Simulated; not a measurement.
cubic perovskite BaHfO3, (001) cell, strained to BaZrO3 (untilted and non-polar, as the cell's symmetry holds it, where a distortion can lie lower; held in plane at the lattice of BaZrO3): strain +0.50 and +0.50 % in plane, -0.26 % along the normal after relaxing.

```xyz
5
Lattice="4.2272 0.0000 0.0000 0.0000 4.2272 0.0000 0.0000 0.0000 4.1955" Properties=species:S:1:pos:R:3 pbc="T T T"
Ba     0.0000     0.0000     0.0000
O      2.1136     2.1136     0.0000
Hf     2.1136     2.1136     2.0978
O      2.1136     0.0000     2.0978
O      0.0000     2.1136     2.0978
```

Values marked by level come from PBE (plane waves to 420 eV, PAW); r2SCAN (plane waves to 500 eV, PAW); PBE with spin-orbit coupling (plane waves to 420 eV, PAW); HSE06 (plane waves to 420 eV, PAW); HSE06 with spin-orbit coupling (plane waves to 420 eV, PAW). Geometries and values that name no level are of the first. Values not marked SOC have no spin–orbit coupling; PBE gaps are too small against experiment. Its k-point mesh 7×7×8, Fermi–Dirac width 0.01 eV. HSE06 ran on meshes of its own (5×5×5, 4×4×4); its edges and gaps are taken over the mesh and over extra points off it, mostly where PBE has its edges.

All levels ran on one geometry.

```csv
level,mesh,gap (eV),valence edge over the mean potential (eV),conduction edge (eV)
PBE,7×7×8,3.58,4.11,7.69
r2SCAN,7×7×8,4.10,3.78,7.87
HSE06,5×5×5,5.08,3.06,8.15
PBE+SOC,7×7×8,3.50,4.11,7.61
HSE06+SOC,4×4×4,5.01,3.07,8.08
```
